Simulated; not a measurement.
A structure of HfS2 on WS2 (WS2 trigonal-prismatic (1H); HfS2 octahedral (1T); layers strained to one cell) off equilibrium:

```
CELL_PARAMETERS angstrom
      9.47808     0.00000     0.00000
     -4.73904     8.20825     0.00000
      0.00000     0.00000    27.24000
ATOMIC_POSITIONS crystal
  S  0.22222 0.11111 0.33040
  S  0.22222 0.44444 0.33040
  S  0.22222 0.77778 0.33040
  S  0.55556 0.11111 0.33040
  S  0.55556 0.44444 0.33040
  S  0.55556 0.77778 0.33040
  S  0.88889 0.11111 0.33040
  S  0.88889 0.44444 0.33040
  S  0.88889 0.77778 0.33040
  W  0.11111 0.22222 0.38803
  W  0.11111 0.55556 0.38803
  W  0.11111 0.88889 0.38803
  W  0.44444 0.22222 0.38803
  W  0.44444 0.55556 0.38803
  W  0.44444 0.88889 0.38803
  W  0.77778 0.22222 0.38803
  W  0.77778 0.55556 0.38803
  W  0.77778 0.88889 0.38803
  S  0.22222 0.11111 0.44567
  S  0.22222 0.44444 0.44567
  S  0.22222 0.77778 0.44567
  S  0.55556 0.11111 0.44567
  S  0.55556 0.44444 0.44567
  S  0.55556 0.77778 0.44567
  S  0.88889 0.11111 0.44567
  S  0.88889 0.44444 0.44567
  S  0.88889 0.77778 0.44567
  S  0.95238 0.19048 0.56314
  S  0.09524 0.61905 0.56314
  S  0.23810 0.04762 0.56314
  S  0.38095 0.47619 0.56314
  S  0.52381 0.90476 0.56314
  S  0.66667 0.33333 0.56314
  S  0.80952 0.76190 0.56314
  Hf 0.19048 0.23810 0.61637
  Hf 0.33333 0.66667 0.61637
  Hf 0.47619 0.09524 0.61637
  Hf 0.61905 0.52381 0.61637
  Hf 0.76190 0.95238 0.61637
  Hf 0.90476 0.38095 0.61637
  Hf 0.04762 0.80952 0.61637
  S  0.00000 0.00000 0.66960
  S  0.14286 0.42857 0.66960
  S  0.28571 0.85714 0.66960
  S  0.42857 0.28571 0.66960
  S  0.57143 0.71429 0.66960
  S  0.71429 0.14286 0.66960
  S  0.85714 0.57143 0.66960
```

Level of theory: PBE+D3(BJ) (plane waves to 420 eV, PAW). No spin–orbit coupling. Its k-point mesh 4×4×1, Fermi–Dirac width 0.01 eV. A dipole correction is on.

Q: What forces act on the atoms (eV/Å, in the order given)?

A: 
| atom | Fx | Fy | Fz |
|---|---|---|---|
| S1 | -0.001 | -0.001 | -0.122 |
| S2 | -0.001 | -0.002 | -0.116 |
| S3 | -0.001 | 0.002 | -0.116 |
| S4 | 0.001 | 0.001 | -0.117 |
| S5 | 0.001 | -0.001 | -0.117 |
| S6 | 0.002 | 0.000 | -0.116 |
| S7 | 0.001 | 0.000 | -0.122 |
| S8 | -0.001 | 0.000 | -0.117 |
| S9 | 0.000 | 0.001 | -0.122 |
| W10 | -0.016 | -0.008 | 0.037 |
| W11 | -0.009 | 0.005 | 0.041 |
| W12 | 0.001 | 0.017 | 0.037 |
| W13 | -0.005 | 0.001 | 0.051 |
| W14 | 0.000 | -0.010 | 0.041 |
| W15 | 0.009 | 0.005 | 0.041 |
| W16 | 0.002 | -0.005 | 0.051 |
| W17 | 0.003 | 0.004 | 0.051 |
| W18 | 0.014 | -0.010 | 0.037 |
| S19 | -0.031 | 0.036 | -0.017 |
| S20 | -0.043 | 0.003 | 0.129 |
| S21 | 0.024 | 0.035 | 0.129 |
| S22 | -0.002 | -0.012 | 0.136 |
| S23 | -0.009 | 0.007 | 0.136 |
| S24 | 0.019 | -0.039 | 0.129 |
| S25 | -0.016 | -0.045 | -0.017 |
| S26 | 0.011 | 0.004 | 0.136 |
| S27 | 0.047 | 0.008 | -0.017 |
| S28 | 0.018 | 0.046 | -0.157 |
| S29 | 0.003 | -0.019 | -0.270 |
| S30 | 0.031 | -0.039 | -0.157 |
| S31 | 0.015 | 0.012 | -0.270 |
| S32 | -0.018 | 0.007 | -0.270 |
| S33 | 0.000 | 0.000 | -0.286 |
| S34 | -0.049 | -0.007 | -0.157 |
| Hf35 | -0.012 | -0.009 | -0.059 |
| Hf36 | 0.000 | 0.000 | -0.039 |
| Hf37 | -0.015 | -0.008 | -0.042 |
| Hf38 | 0.001 | 0.018 | -0.042 |
| Hf39 | 0.014 | -0.006 | -0.059 |
| Hf40 | 0.015 | -0.009 | -0.042 |
| Hf41 | -0.002 | 0.015 | -0.059 |
| S42 | 0.000 | 0.000 | 0.258 |
| S43 | 0.004 | 0.009 | 0.264 |
| S44 | 0.006 | -0.008 | 0.264 |
| S45 | 0.002 | 0.008 | 0.264 |
| S46 | -0.010 | -0.001 | 0.264 |
| S47 | -0.008 | -0.003 | 0.264 |
| S48 | 0.006 | -0.006 | 0.264 |
